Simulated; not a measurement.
# Effect of biaxial strain −0.96 %, plane normal [110], relaxed out of plane on Cs2AgBiBr6

Base system: Cs2AgBiBr6 (space group Fm-3m, No. 225; a = 11.477 Å). Axes: x, y, z lie along the cube axes.

Modification: compressive biaxial strain of 0.96 % in the plane normal to [110], as in epitaxy on a mismatched substrate; the out-of-plane cell vector and the atoms relax.

Level of theory: PBE (plane waves to 420 eV, PAW, scalar-relativistic without spin-orbit coupling). Γ-centred 5×5×5 mesh, Fermi–Dirac width 0.05 eV.

```json
[
 {"quantity": "shortest interatomic distance", "base": "2.854 Å", "changed": "2.808 Å", "shift": "-0.046 Å"},
 {"quantity": "energy relative to the base (free energy F)", "base": "0 meV/atom", "changed": "+0.6 meV/atom", "shift": "+0.6 meV/atom"},
 {"quantity": "pressure (mean of the normal stresses, compression positive)", "base": "0.00 GPa", "changed": "0.19 GPa", "shift": "+0.19 GPa"},
 {"quantity": "band gap", "base": "1.32 eV", "changed": "1.25 eV", "shift": "-0.07 eV"},
 {"quantity": "gap character", "base": "–", "changed": "indirect, X → R", "shift": "–"},
 {"quantity": "smallest direct gap", "base": "2.30 eV", "changed": "2.30 eV", "shift": "-0.006 eV"},
 {"quantity": "electron mass", "base": "0.35 mₑ along k, 0.26 mₑ across (at L)", "changed": "0.35 mₑ along k, 0.26 mₑ across (at L)", "shift": "–"},
 {"quantity": "out-of-plane strain", "base": "–", "changed": "+1.06 %", "shift": "–"},
 {"quantity": "ratio −ε⊥/ε∥", "base": "–", "changed": "1.11", "shift": "–"},
 {"quantity": "mean in-plane stress (compression positive)", "base": "–", "changed": "+0.3 GPa", "shift": "–"}
]
```

Cost of the whole job for the changed cell (relaxation, final SCF and bands): around 3 core-minutes (rough).

With Bi present, leaving out spin-orbit coupling can change the band edges. Effective masses come from finite differences of ±0.01 Å⁻¹. Along k means along the line from Γ to the band edge. Stability against distortions was not tested. Labels are those of the standard path for the cell's own space group.

The program is a quantum-chemistry and plane-wave code.
